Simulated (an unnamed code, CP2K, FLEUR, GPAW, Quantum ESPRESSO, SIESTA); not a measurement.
One structure in several programs: Ca2CdPt2 (Immm, 5 atoms in the cell)

Self-consistent single point.

```
Ca2CdPt2
1.0
   -2.22483     2.94693     4.26921
    2.22483    -2.94693     4.26921
    2.22483     2.94693    -4.26921
Ca Cd Pt
2 1 2
Cartesian
  2.22483   0.00000   2.55290
  0.00000   2.94693   1.71631
  0.00000   0.00000   0.00000
  0.00000   1.32559   4.26921
  2.22483   1.62134   0.00000
```

Shared settings, as the unnamed code writes them: kpoints.mp_grid.grid = 5 5 5; scf.occupations.method = gaussian; scf.occupations.width = 0.1 eV. Potentials and cutoffs stand in the table.

```tsv
code	model	pressure (GPa)	largest force (eV/Å)	cutoff
FLEUR	PBEsol, all-electron FLAPW (FLEUR), scalar-relativistic valence	–	0.060	Kmax 4.4 1/bohr
GPAW	PBEsol, GPAW PAW datasets PBEsol (made by gpaw-setup)	-2.19	0.047	550 eV
unnamed code	PBEsol, PAW files made with PBE	-2.38	0.069	default
CP2K	PBEsol, GPW, DZVP-MOLOPT-SR-GTH basis, GTH-PBE potentials (GTH_POTENTIALS)	-1.38	0.145	grid 500 Ry
SIESTA	GGA PBEsol, numerical atomic orbitals DZP, PseudoDojo PBEsol standard norm-conserving potentials (rewritten from UPF to PSML)	3.96	0.049	grid 400 Ry
Quantum ESPRESSO	PBEsol, SSSP 1.1.2 efficiency (PBE) pseudopotentials	-2.73	0.081	45 Ry
```

Size of the force on each atom (eV/Å): Sizes of forces hide their directions.

| code | Ca1 | Ca2 | Cd3 | Pt4 | Pt5 |
|---|---|---|---|---|---|
| FLEUR | 0.028 | 0.028 | 0.000 | 0.060 | 0.060 |
| GPAW | 0.031 | 0.031 | 0.000 | 0.047 | 0.047 |
| unnamed code | 0.029 | 0.029 | 0.000 | 0.069 | 0.069 |
| CP2K | 0.067 | 0.067 | 0.000 | 0.145 | 0.145 |
| SIESTA | 0.049 | 0.049 | 0.000 | 0.008 | 0.008 |
| Quantum ESPRESSO | 0.028 | 0.028 | 0.000 | 0.081 | 0.081 |

A dash marks a value that a program does not give, or that is left out as unsure.

On the unnamed code's run: spin-orbit coupling is off. Spin polarisation is off.

The spread over the programs that give each value: pressure within 6.69 GPa; largest force within 0.098 eV/Å.

CP2K and SIESTA use small atom-centred bases, whose incompleteness enters pressures, forces and empty levels differently from a plane-wave cutoff. FLEUR treats all electrons, but the usual bases taken here (sphere radii, linearisation, local orbitals, empty states) were not tested for convergence, so the values are no reference for the others. The unnamed code's pressure is given at a fixed set of plane waves, as the other plane-wave codes print theirs. In the pressure, SIESTA (by 6.34) lies more than 1 GPa from the median of the plane-wave programs. CP2K gives the largest force of all the programs here, 0.145 eV/Å on each Pt atom.

The starting cell comes from a database of computed structures (which also holds hypothetical and non-ambient phases and stackings), without a prior relaxation at this level.

Keys are those of the unnamed code.
